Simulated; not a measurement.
Base system: GaAs in the zinc blende structure (space group F-43m, No. 216; a = 5.666 Å).

Modification: a hydrostatic pressure of 4.2 GPa.

Levels (PAW, earlier PAW set): r2SCAN (500 eV, no SOC); HSE06 (420 eV, spin-orbit coupling left out); HSE06+SOC (420 eV, spin-orbit coupling included).

One geometry, relaxed with r2SCAN, under each level:

The valence-band top lists the three highest levels at Γ (Kramers pairs under SOC), from the VBM.

```tsv
level	band gap	lowest conduction level above the VBM at special points	valence-band top at Γ
r2SCAN	1.39 eV	Γ 1.39 eV; L 1.52 eV; X 1.68 eV	0.00, 0.00, 0.00 eV
HSE06	?	?	–
HSE06+SOC	1.69 eV	Γ 1.69 eV; L 1.79 eV; X 1.85 eV	0.00, 0.00, -0.37 eV
```

**Question.** Give the withheld HSE06 results.

**Answer.** 
- HSE06, band gap: 1.81 eV
- HSE06, lowest conduction level above the VBM at special points: Γ 1.81 eV; L 1.91 eV; X 1.97 eV

Single points use the geometry relaxed with r2SCAN. Their cutoffs differ, which shifts pressures a little. The spin-orbit shifts are approximate. Load acts through the strain it causes; cell and atoms are relaxed under it. No phonon test of stability was made. Tetrahedral semiconductors of this kind turn to denser phases somewhere between about 1 and 50 GPa; those were not computed, so compressed cells here can lie past the real transition.
